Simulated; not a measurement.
# Several settings converged on InAs (R3m, 2 atoms in the cell)

```xyz
2
Lattice="0.0000 3.0209 3.0209 3.0209 0.0000 3.0209 3.0209 3.0209 0.0000" Properties=species:S:1:pos:R:3 pbc="T T T"
In     0.0289     0.0289     0.0289
As     1.5105     1.5105     1.5105
```

Base method: LDA (PW92), PAW files made with PBE (plane waves).

Base settings: basis.ecutwfc = 30.9 Ry; kpoints.mp_grid.grid = 7 7 7; hamiltonian.xc = lda; hamiltonian.pseudopotentials = {kind: paw} (the program's default PAW files); scf.occupations.method = fermi_dirac; scf.occupations.width = 0.0037 Ry.

The count of work is k-points × plane waves × bands × iterations; it is no time. 

**The width of Fermi-Dirac smearing**

In this ladder: kpoints.mp_grid.grid = 12 12 12.

Narrow widths need finer meshes than wide ones, so the last steps can hold mesh noise.

Only quantities that move along the ladder and can be compared are tabulated; pressure and forces are left out, as mesh noise rules them at narrow widths.

| scf.occupations.width | free energy less the last step's (meV/atom) | energy extrapolated to zero width less the last step's (meV/atom) |
|---|---|---|
| 0.0735 Ry | -463.30 | 182.21 |
| 0.0367 Ry | -52.21 | 39.53 |
| 0.022 Ry | -7.69 | 7.30 |
| 0.0147 Ry | -1.57 | 1.44 |
| 0.0073 Ry | -0.14 | 0.00 |
| 0.0037 Ry | 0.00 | 0.00 |

Widest scf.occupations.width that holds the energy extrapolated to zero width within 2 meV/atom of the last step, with all finer ones: 0.0147 Ry; the step before is off by 7.3 meV/atom.

Widest scf.occupations.width that holds the free energy within 1 meV/atom of the last step, with all finer ones: 0.0073 Ry; the step before is off by 1.6 meV/atom.

**The width of Methfessel-Paxton smearing**

In this ladder: kpoints.mp_grid.grid = 12 12 12; scf.occupations.method = methfessel_paxton.

Narrow widths need finer meshes than wide ones, so the last steps can hold mesh noise.

Only quantities that move along the ladder and can be compared are tabulated; pressure and forces are left out, as mesh noise rules them at narrow widths.

```csv
scf.occupations.width,free energy less the last step's (meV/atom)
0.0367 Ry,1.38
0.022 Ry,0.24
0.0147 Ry,0.07
0.0073 Ry,0.02
0.0037 Ry,0.00
```

Widest scf.occupations.width that holds the free energy within 1 meV/atom of the last step, with all finer ones: 0.022 Ry; the step before is off by 1.4 meV/atom.

**The mesh under tetrahedron occupations**

In this ladder: scf.occupations.method = tetrahedron; scf.occupations.width = default.

Only quantities that move along the ladder and can be compared are tabulated.

| kpoints.mp_grid.grid | free energy less the last step's (meV/atom) | pressure (GPa) | largest difference of a force vector from the last step's (eV/Å) | count of work / last |
|---|---|---|---|---|
| 4 4 4 | 72.47 | 0.14 | 0.027 | 0.013 |
| 5 5 5 | 25.78 | -0.22 | 0.014 | 0.019 |
| 6 6 6 | 10.34 | -0.34 | 0.008 | 0.031 |
| 8 8 8 | 2.16 | -0.40 | 0.003 | 0.063 |
| 9 9 9 | 1.08 | -0.41 | 0.002 | 0.083 |
| 11 11 11 | 0.31 | -0.41 | 0.001 | 0.14 |
| 14 14 14 | 0.06 | -0.41 | 0.000 | 0.28 |
| 18 18 18 | 0.01 | -0.41 | 0.000 | 0.57 |
| 22 22 22 | 0.00 | -0.41 | 0.000 | 1.0 |

Coarsest kpoints.mp_grid.grid that holds the free energy within 5 meV/atom of the last step, with all finer ones: 8 8 8, at 0.063 of the last step's count of work; the step before is off by 10 meV/atom.

Coarsest kpoints.mp_grid.grid that holds the pressure within 0.5 GPa of the last step, with all finer ones: 5 5 5, at 0.019 of the last step's count of work; the step before is off by 0.55 GPa.

Coarsest kpoints.mp_grid.grid that holds the forces within 0.005 eV/Å of the last step, with all finer ones: 8 8 8, at 0.063 of the last step's count of work; the step before is off by 0.008 eV/Å.

On the base run: the starting cell has typed, rounded lattice constants, without a prior relaxation at this level. Its lattice was rescaled by up to half a per cent. One atom was moved a little off its site on purpose. The program's pressure includes its estimate of the finite-basis (Pulay) stress. The run gives no clean gap (levels at the Fermi energy touch, overlap or are partly filled at this smearing), which alone does not show that the compound is a metal.

Left out of this page: 4 runs of the series outside the window shown, repeating another row's setting, or not comparable; 1 run of the series unsound by tests on forces, stress, charge or solver warnings.

Keys are those of the program.
